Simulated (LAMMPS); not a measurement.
Simulation of a free-standing liquid film of V, 2430 atoms, at 2950 K.

Computed with classical MD, pair style eam/fs, file VFe_mm.eam.fs (LAMMPS).

```
z (Å)   number density (Å⁻³)
------  --------------------
-27.01                0.0000
-26.00                0.0004
-25.00                0.0040
-24.00                0.0169
-23.00                0.0407
-22.00                0.0597
-21.00                0.0668
-20.00                0.0682
-19.00                0.0681
-18.00                0.0669
-17.00                0.0681
-16.00                0.0669
-15.00                0.0683
-14.00                0.0676
-13.00                0.0672
-12.00                0.0677
-11.00                0.0675
-10.00                0.0682
-9.000                0.0674
-8.000                0.0679
-7.000                0.0671
-6.000                0.0682
-5.000                0.0675
-4.000                0.0680
-3.000                0.0677
-2.000                0.0676
-1.000                0.0681
0.000                 0.0672
1.000                 0.0679
2.000                 0.0675
3.000                 0.0676
4.000                 0.0682
5.000                 0.0672
6.000                 0.0678
7.000                 0.0678
8.000                 0.0676
9.000                 0.0680
10.00                 0.0669
11.00                 0.0680
12.00                 0.0673
13.00                 0.0678
14.00                 0.0675
15.00                 0.0677
16.00                 0.0683
17.00                 0.0672
18.00                 0.0677
19.00                 0.0678
20.00                 0.0680
21.00                 0.0637
22.00                 0.0511
23.00                 0.0283
24.00                 0.0095
25.00                 0.0018
26.00                 0.0002
27.01                 0.0000
```

Main features:
- number density in the middle: 0.0677 Å⁻³

Caution: this liquid lies under the melting point of about 3120 K that EAM-type VFe_mm.eam.fs gives, so it is undercooled.
